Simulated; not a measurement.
Input and output of a self-consistent single point for LaRu2 (R3m, 6 atoms in the cell) (unnamed code).

Computed with PBEsol, default PAW files made with PBE (plane waves; the unnamed code).

The change in words: lattice scaled by 0.98; kpoints.mp_grid.grid: 6 6 6 → 12 12 12; scf.occupations.width: 0.0073 Ry → 0.0037 Ry. Reference geometry:
```
LaRu2
1.0
    0.00000     3.85176     3.85176
    3.85176     0.00000     3.85176
    3.85176     3.85176     0.00000
La Ru
2 4
Direct
  0.25375   0.25375   0.25375
  0.00000   0.00000   0.00000
  0.62500   0.62500   0.12500
  0.62500   0.12500   0.62500
  0.62500   0.62500   0.62500
  0.12500   0.62500   0.62500
```

Reference input (self-consistent single point, DFT, PBEsol, plane waves, default PAW files made with PBE): basis.ecutwfc = 30.9 Ry; kpoints.mp_grid.grid = 6 6 6; hamiltonian.xc = pbesol; hamiltonian.pseudopotentials = {kind: paw} (the program's default PAW files); scf.occupations.method = gaussian; scf.occupations.width = 0.0073 Ry. This run's input differs from it in these lines:

Unnamed-code input:
```diff
@@ -2,12 +2,12 @@
   lattice:
-    - [0.000000, 3.851761, 3.851761]
-    - [3.851761, 0.000000, 3.851761]
-    - [3.851761, 3.851761, 0.000000]
+    - [0.000000, 3.774726, 3.774726]
+    - [3.774726, 0.000000, 3.774726]
+    - [3.774726, 3.774726, 0.000000]
   atoms:
-    - { symbol: La, position_ang: [1.954746, 1.954746, 1.954746] }
+    - { symbol: La, position_ang: [1.915651, 1.915651, 1.915651] }
     - { symbol: La, position_ang: [0.000000, 0.000000, 0.000000] }
-    - { symbol: Ru, position_ang: [2.888821, 2.888821, 4.814701] }
-    - { symbol: Ru, position_ang: [2.888821, 4.814701, 2.888821] }
-    - { symbol: Ru, position_ang: [4.814701, 4.814701, 4.814701] }
-    - { symbol: Ru, position_ang: [4.814701, 2.888821, 2.888821] }
+    - { symbol: Ru, position_ang: [2.831044, 2.831044, 4.718407] }
+    - { symbol: Ru, position_ang: [2.831044, 4.718407, 2.831044] }
+    - { symbol: Ru, position_ang: [4.718407, 4.718407, 4.718407] }
+    - { symbol: Ru, position_ang: [4.718407, 2.831044, 2.831044] }
 basis:
@@ -16,3 +16,3 @@
   mp_grid:
-    grid: [6, 6, 6]
+    grid: [12, 12, 12]
 hamiltonian:
@@ -24,3 +24,3 @@
     method: gaussian
-    width: 0.0073 Ry
+    width: 0.0037 Ry
 output:
```

The program printed (abridged):

```
SCF iter   1: F=—  HF=-35588.893389 eV  |F-HF|=—  |Δ(HF+E_count)|=         —  Δρ=6.01e-3  dr2=4.11e-2  ethr=1.77e-3  ⟨swp⟩=6.7  Hψ=36134  notcnv=0  defer=39
all-band conjugate gradients solve this SCF's bands
preconditioner: auto → Kerker (q_TF=auto, 2.628 Å⁻¹)
SCF iter   2: F=—  HF=-35588.890152 eV  |F-HF|=—  |Δ(HF+E_count)|=   3.24e-3  Δρ=2.82e-3  dr2=8.52e-3  ethr=4.78e-5  ⟨swp⟩=2.5  Hψ=20652  notcnv=0  defer=598
   [... lines left out ...]
SCF iter   4: F=—  HF=-35588.888914 eV  |F-HF|=—  |Δ(HF+E_count)|=   8.70e-5  Δρ=2.58e-4  dr2=8.97e-5  ethr=5.31e-7  ⟨swp⟩=2.0  Hψ=17231  notcnv=0  defer=598
SCF iter   5: F=—  HF=-35588.888918 eV  |F-HF|=—  |Δ(HF+E_count)|=   4.77e-6  Δρ=1.15e-4  dr2=2.51e-5  ethr=1.04e-7  ⟨swp⟩=1.2  Hψ=9327  notcnv=0  defer=598
SCF iter   6: F=—  HF=-35588.888915 eV  |F-HF|=—  |Δ(HF+E_count)|=   3.39e-6  Δρ=3.14e-5  dr2=1.63e-6  ethr=2.92e-8  ⟨swp⟩=2.1  Hψ=11240  notcnv=0  defer=598
SCF iter   7: F=-35588.888915 eV  HF=-35588.888915 eV  |F-HF|=1.48e-8  |Δ(HF+E_count)|=   1.91e-7  Δρ=3.67e-6  dr2=2.19e-8  ethr=1.16e-10  ⟨swp⟩=12.4  Hψ=54225  notcnv=0
SCF 1 converged in 7 iterations: F = -35588.888915 eV  dr2 = 2.19e-8
Free energy (F): -35588.888915 eV
Internal energy: -35588.878416 eV  (E = F + TS)
E sigma→0 (E₀):  -35588.883665 eV
Entropy (-TS):   -0.010499 eV (-1.750 meV/atom)
Fermi energy:    19.038482 eV
--- Forces (eV/Å), atoms counted from 1 ---
  atom   1  La    -0.18069771    -0.18069771    -0.18069771
  atom   2  La     0.03028524     0.03028524     0.03028524
  atom   3  Ru     0.03709831     0.03709831     0.08617242
  atom   4  Ru     0.03709831     0.08617242     0.03709831
  atom   5  Ru    -0.00996456    -0.00996456    -0.00996456
  atom   6  Ru     0.08617242     0.03709831     0.03709831
--- Stress (GPa, compression-positive) ---
        3.404075       0.048138       0.048138
        0.048138       3.404075       0.048138
        0.048138       0.048138       3.404075
  P = ⅓ Tr σ = 3.4041 GPa (34.041 kbar)
  The stress holds the Pulay correction. Without it, at fixed plane waves, as pw.x and ABINIT print it: P = 3.3792 GPa
```

The run converged in 7 iterations. Against the reference run the free energy drops by 5.5 meV/atom, the pressure goes from -5.87 to 3.40 GPa and the largest force goes from 0.262 to 0.313 eV/Å.

The starting cell comes from a database of computed structures (which also holds hypothetical and non-ambient phases and stackings), without a prior relaxation at this level. Its lattice was rescaled by up to half a per cent. One atom was moved a little off its site on purpose. For this run, on top of that: lattice scaled by 0.98. Spin polarisation is off. With a pressure of about 3 GPa the cell is away from its equilibrium volume at this level. The unnamed code's pressure includes its estimate of the finite-basis (Pulay) stress.

Cost on one core of a shared machine: roughly 90 s.
